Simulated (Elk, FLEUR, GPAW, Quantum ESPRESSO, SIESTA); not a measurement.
## One structure in several programs: MnS (Fm-3m, 2 atoms in the cell)

Self-consistent single point.

```xyz
2
Lattice="0.0000 2.4802 2.4802 2.4802 0.0000 2.4802 2.4802 2.4802 0.0000" Properties=species:S:1:pos:R:3 pbc="T T T"
S      0.0000     0.0000     0.0000
Mn     2.4802     2.4802     2.4802
```
Moments meant for the start (each program seeds them in its own way; μB, in the order of the atoms S Mn): 0.0 4.0.

Shared settings, as Quantum ESPRESSO writes them: occupations = smearing; smearing = gaussian; degauss = 0.0147 Ry; nspin = 2; K_POINTS = automatic 9 9 9 0 0 0. Potentials and cutoffs stand in the table.

```
code                                                                                                                                  model  pressure (GPa)  gap on the mesh (eV)  size of the net moment (μB/atom)           cutoff
----------------  -------------------------------------------------------------------------------------------------------------------------  --------------  --------------------  --------------------------------  ---------------
FLEUR                                                                        PBE+U, all-electron FLAPW (FLEUR), scalar-relativistic valence               –                 0.932                              2.50  Kmax 4.6 1/bohr
SIESTA            GGA PBE+U, numerical atomic orbitals TZP, PseudoDojo PBE standard norm-conserving potentials (rewritten from UPF to PSML)           27.17                 0.400                              2.50      grid 300 Ry
Quantum ESPRESSO                                                                        PBE+U, SSSP 1.1.2 efficiency (PBE) pseudopotentials           28.44                 1.201                              2.50            50 Ry
Elk                                                          PBE+U, all-electron FP-LAPW, Elk's shipped species files, default APW+lo basis               –                     –                              2.50         rgkmax 7
GPAW                                                                                         PBE+U, GPAW PAW datasets PBE (gpaw-data 1.0.1)           28.47                     –                              2.50           800 eV
```

Hubbard term: ortho-atomic; U Mn-3d 7 eV.

A dash marks a value that a program does not give, or that is left out as unsure.

No gap is tabulated for Elk and GPAW: it is not read from that output, or partly filled or unconverged empty levels leave it unsure.

Gaps are read on the mesh.

All these runs are ferromagnetic: with one magnetic atom in the cell only a parallel order is possible. Rocksalt MnS is an antiferromagnet in its ground state, so the gaps and pressures here are not those of its ground state. With U or open f shells several self-consistent states can exist.

The spread over the programs that give each value: pressure within 1.30 GPa; gap on the mesh within 0.801 eV; size of the net moment within 0.00 μB/atom.

SIESTA uses small atom-centred bases, whose incompleteness enters pressures, forces and empty levels differently from a plane-wave cutoff. FLEUR and Elk treat all electrons, but the usual bases taken here (sphere radii, linearisation, local orbitals, empty states) were not tested for convergence, so the values are no reference for the others. The same U acts on different projectors in each program, which moves gaps, moments and pressures. In the pressure, SIESTA (by 1.29) lies more than 1 GPa from the median of the plane-wave programs.

The starting cell was generated: these elements placed on a structure prototype, without a prior relaxation; it need not be a known phase or ordering of this composition. Its lattice was rescaled by a random factor within 2.5 % of one.

Left out of this page: unnamed code (with a known weakness of the program).
